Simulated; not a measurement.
MgO (I4/mmm), PBEsol, rigid bands: Condition of this run: uniaxial stress zz = 2 GPa (compression positive) (the target of the relaxation). band gap 4.65 eV, N_c = 5.18e18 cm⁻³ and N_v = 2.37e20 cm⁻³ at 300 K, conductivity masses along x (a = (0.00, 2.11, 2.09) Å; b = (2.11, 0.00, 2.09) Å; c = (2.11, 2.11, 0.00) Å) of 0.350 mₑ (electrons) and 2.30 mₑ (holes). Take k_BT = 0.02585 eV.

Task: What thermal injection velocity √(2k_BT/πm) limits a ballistic channel along the direction named?

Result: 9.09e6 cm/s for electrons and 3.55e6 cm/s for holes, a ratio of √(m_h/m_e) = 2.56, for dilute carriers.

Task: Find the intrinsic carrier density and the intrinsic Fermi level.

Result: n_i = √(N_c N_v) exp(−E_g/2k_BT) = 3.50e19 × exp(−89.94) = 3.0e-20 cm⁻³. The level lies (k_BT/2) ln(N_v/N_c) = 49 meV from mid-gap (positive towards the conduction band). Each 0.1 eV added to the gap lowers n_i by a factor of 6.9.

Task: A film of it is 8 nm thick, with its normal along the direction named. Estimate the confinement energies in an infinite well.

Result: ħ²π²/(2m t²) = 0.376 eV·nm²/(m/mₑ × t²) gives 16.8 meV for electrons and 2.55 meV for holes, so the gap would widen to about 4.67 eV. Finite barriers and nonparabolic bands lower this, and with several valleys or bands the heaviest mass along the normal sets the lowest level, not this average.

Rigid, parabolic bands with the computed gap; masses take one relaxation time for all states. Spin-orbit coupling is left out.
